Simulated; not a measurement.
A junction of MgTe and CdTe (zinc blende or diamond type) with the (001) plane, the lattice of CdTe, an extra in-plane strain of -3 %, plain interfaces has a valence offset of +0.70 eV and a conduction offset of -1.09 eV (CdTe less MgTe; cell of 6/6 layers).

Plane-wave PAW runs of the program at 420 eV without spin–orbit coupling: superlattices relaxed at PBE give the line-up of the potential, and HSE06 the edges of the strained bulks, on coarser meshes and at the points of PBE's edges. Conduction edges are the lowest valleys, and lattices are PBE's, which mostly lie over measured ones. Materials are held in the type named, stable or not, and perovskites are cubic and untilted by symmetry.

The pair is picked from cases where an offset moves by 0.05 eV or more; larger jumps than 0.2 eV per 1 % of strain, or 0.6 eV, are left out as doubtful line-ups.

Question: How do they change on going to an extra in-plane strain of +2 %, all else kept?

Answer: The valence offset moves by -0.16 eV to +0.54 eV, and the conduction offset stays within 0.05 eV, at -1.08 eV.
